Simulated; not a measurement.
Surface: C(111) 1x1 surface, 12 top atoms, 3 bilayers, bottom bilayer H-capped and fixed, every top atom capped by H; cell 7.5 x 8.7 Å; about 5 Å thick over the host's atoms, 36 atoms held. All values below come from PBE-D3(BJ) (plane waves to 420 eV, PAW). k mesh 2 x 1 x 1. The slab states were run without spin polarisation. A thicker slab, a larger cell or a denser mesh can move such energies by a tenth of an eV or more. All energies are electronic energies at 0 K, without vibrations. Each state was relaxed from one prepared geometry.

One HF a cell is brought to C(111):H. Relaxed result near the molecule:

```
atom    x (Å)  y (Å)   z (Å)
-----  ------  -----  ------
H(15)   1.258  2.173   7.819
C(16)  -0.001  4.353   6.700
C(17)   1.257  6.532   6.711
C(18)   1.259  5.081   6.224
H(30)  -0.023  4.341   7.816
H(31)   1.262  6.541   7.819
C(48)   2.516  4.352   6.710
H(62)   2.527  4.351   7.818
H(95)  -1.259  6.532   7.819
F(p0)   1.201  4.969  10.129
H(p1)   0.811  4.765   9.300
```

Q: What is the adsorption energy against the free HF and the slab before, and how much of it is dispersion?

A: -0.13 eV (negative: bound); the D3 term gives -0.09 eV of it. Its closest contacts to the rest of the cell: H(p1)...H(30) 1.75 Å, H(p1)...H(62) 2.30 Å, H(p1)...H(31) 2.36 Å.
